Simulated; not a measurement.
## Uncharged defects in GaN (wurtzite): r2SCAN from PBE

Each row is the formation energy of a neutral defect against the perfect crystal and the reservoirs named with it. Values in eV. V_X is an empty X site, X_Y an X atom on a Y site, X_i an atom off the sites. Rows that turn metallic or change their spin order or moment between the two levels are left out.

Computed with an electronic-structure code (plane waves, PAW), the program's default PAW set, cutoff 420 eV, 500 eV for r2SCAN. The structures are at rest with PBE plus D3(BJ) dispersion, within the held lattices; other levels are single points on them. Neutral cells; Fermi-Dirac smearing of at most 0.10 eV in the solids, energies taken to zero width. The lattices are those relaxed with PBE plus D3(BJ), so at other levels the solids can be strained, which adds to the spread. A dispersion term (D3(BJ), or D4 for r2SCAN) was computed beside these levels and is taken off wherever the name lacks it. The PAW files were made for PBE and serve at the other functionals too. Space groups of crystals are read within 0.01 Å. Nuclei at rest; no vibrational terms. Spin-orbit coupling is left out. Runs with 4f elements can settle in higher electronic states, so these values are less sure. Spin states are those reached from the starting moments, not proven ground states. Neutral Be, Mg and Ca on a Ga site each leave one hole, which should carry an unpaired spin; in rows 4 and 6 the runs ended without a moment, so a spin-polarized, localized hole may lie lower. Values are for these cell sizes. Mesh and cell size may move defect energies by 0.1 eV or more. The value holds for the reservoirs listed; other chemical potentials shift it.
- A cell is symmetric and got no random move, so less symmetric positions weren't tried (row 1; row 2; row 4; row 5).
- A relaxation starts from a structure prepared with the learned potential CHGNet (all rows).
- A relaxation runs on a coarser mesh than the energies (row 4).

| system | spin state with PBE | PBE | r2SCAN |
|---|---|---|---|
| 1. H_i + Mg_Ga (128 sites; H_i amid 1 N; 3.2 Å apart; Ga (Cmce); Mg (hcp); H2 (gas)) | solids without spin | 0.20 | 0.09 |
| 2. In_Ga (128 sites; Ga (Cmce); In (I4/mmm)) | solids without spin | 1.52 | ___ |
| 3. Ca_Ga (128 sites; Ga (Cmce); Ca (fcc)) | GaN: net moment 0.8 μB a cell | 1.73 | 1.68 |
| 4. Be_Ga (192 sites; Ga (Cmce); Be (hcp)) | no moments | 0.97 | 1.51 |
| 5. Eu_Ga (128 sites; Ga (Cmce); Eu (bcc)) | GaN: net moment 6.0 μB a cell; Eu: net moment 7.3 μB a cell | 0.98 | 0.58 |
| 6. Mg_Ga (128 sites; Ga (Cmce); Mg (hcp)) | no moments | 0.98 | 1.10 |

Fit a straight line of the r2SCAN value against the PBE value to the complete rows and predict the withheld entry.

With x = the PBE value and y = the r2SCAN value, the five complete rows give Σx = 4.86, Σy = 4.96, Σx² = 5.8946, Σxy = 6.0355. The slope is b = (nΣxy − ΣxΣy)/(nΣx² − (Σx)²) = 1.037 and the intercept a = (Σy − bΣx)/n = -0.016 eV. The fitted rows themselves scatter about the line by 0.31 eV (root mean square; median size 0.10), most for row 4 (0.52). For row 2, x = 1.52 gives y = -0.016 + (1.037) × (1.52) = 1.56 eV. The run itself gives 1.25 eV, so the line misses by 0.31 eV.

The program is a code for electronic structure.
